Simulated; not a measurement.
This concerns the energy of the reaction as written. Reaction: cell B → cell A. A negative value means that the right-hand side lies lower.

Cell A: a slab of composition In2Sb2 built on InSb (zinc blende, F-43m) (111), with 3 atoms on that crystal's sites, 4 atoms, hexagonal cell of 4.69 Å (19.1 Å²), symmetry P-3m1, 4.2 Å thick under 15 Å of vacuum, in-plane vectors held at the crystal's; planes from bottom to top: Sb | In × 2 | Sb; spin state with PBE: run without spin, k-point mesh 7×7×1.
```
CELL_PARAMETERS angstrom
      4.69250     0.00000     0.00000
     -2.34625     4.06383     0.00000
      0.00000     0.00000    18.90273
ATOMIC_POSITIONS crystal
  In 0.33333 0.66667 0.44405
  Sb 0.66667 0.33333 0.38883
  Sb 0.33333 0.66667 0.61117
  In 0.66667 0.33333 0.55595
```

Cell B: a stack of composition In2Sb2 on the in-plane vectors of InSb (zinc blende, F-43m) (110), but not a cut of that crystal, 4 atoms, rectangular cell of 4.69 × 6.64 Å (31.1 Å²), symmetry Pmn2₁, 3.0 Å thick under 16 Å of vacuum, so it may be strained; planes from bottom to top: Sb | In × 2 | Sb; a model cell; spin state with PBE: run without spin, k-point mesh 7×5×1.
```yaml
crystal:
  lattice:
    - [4.69250, 0.00000, 0.00000]
    - [0.00000, 6.63620, 0.00000]
    - [0.00000, 0.00000, 18.96928]
  atoms:
    - { symbol: In, position: [0.00000, 0.96253, 0.48238] }
    - { symbol: Sb, position: [0.50000, 0.78747, 0.42134] }
    - { symbol: In, position: [0.50000, 0.46253, 0.51762] }
    - { symbol: Sb, position: [0.00000, 0.28747, 0.57866] }
```

All numbers come from an electronic-structure code, plane waves with PAW, its PAW set soft_1, cutoff 420 eV, 500 eV for r2SCAN. The structures are at rest with PBE, within the held lattices; other levels are single points on them. Neutral cells; Fermi-Dirac smearing of at most 0.05 eV in the solids, energies taken to zero width. The lattices are those relaxed with PBE or held as stated, so at other levels the solids can be strained, which adds to the spread. A dispersion term (D3(BJ), or D4 for r2SCAN) was computed beside these levels and is taken off wherever the name lacks it. Nuclei at rest; no vibrational terms. The runs are scalar-relativistic, without spin-orbit coupling. Values are for these cell sizes. Cell A has symmetry P-3m1 and got no random move, so less symmetric positions, which may lie lower, weren't tried. Cell B has symmetry Pmn2₁ and got no random move, so less symmetric positions, which may lie lower, weren't tried.

### Question
What value does r2SCAN give?

### Answer
-0.55 eV, for cell B → cell A.

### Question
What do the other levels give, and how wide is the spread?

### Answer
| Level | value (eV) | less r2SCAN |
|---|---|---|
| PBE | -0.44 | 0.11 |

The levels span 0.11 eV, from r2SCAN (-0.55) to PBE (-0.44).
